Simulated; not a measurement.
Reference: CsGeI₃ (Cm), PBEsol, rigid bands (plane waves, PAW, scalar-relativistic); axes and stresses refer to this cell.

```xyz
5
Lattice="4.1899 -4.1298 0.0670 4.1899 4.1298 0.0670 -0.2178 0.0000 5.8809" Properties=species:S:1:pos:R:3 pbc="T T T"
Cs     7.4889     0.0000     3.6089
Ge     3.1760     0.0000     0.7610
I      3.3189     0.0000     3.5409
I      5.5162    -2.0579     0.6227
I      5.5162     2.0579     0.6227
```

- band gap: 0.56 eV
- Seebeck coefficient, p-type 1e19 cm⁻³: 74 μV/K
- electron mass along x: 0.198 mₑ

**Question.** Change: functional r2SCAN on the same cell. What happens to band gap, Seebeck coefficient, p-type 1e19 cm⁻³, electron mass along x?

**Answer.** band gap grows to 0.65 eV; Seebeck coefficient, p-type 1e19 cm⁻³ shrinks to 66 μV/K; electron mass along x decreases to 0.183 mₑ.

Masses are for dilute carriers at 300 K, harmonic means over directions unless an axis is named. Seebeck coefficients are for the stated density at 300 K, with one relaxation time for all states and whether or not that doping can be reached. Spin-orbit coupling is left out unless a row names it; without it the gap and masses of crystals with these elements can be far off. 

Computed structure with no diffraction record at hand here (it may be known, metastable or hypothetical): CsGeI3 (Cm).
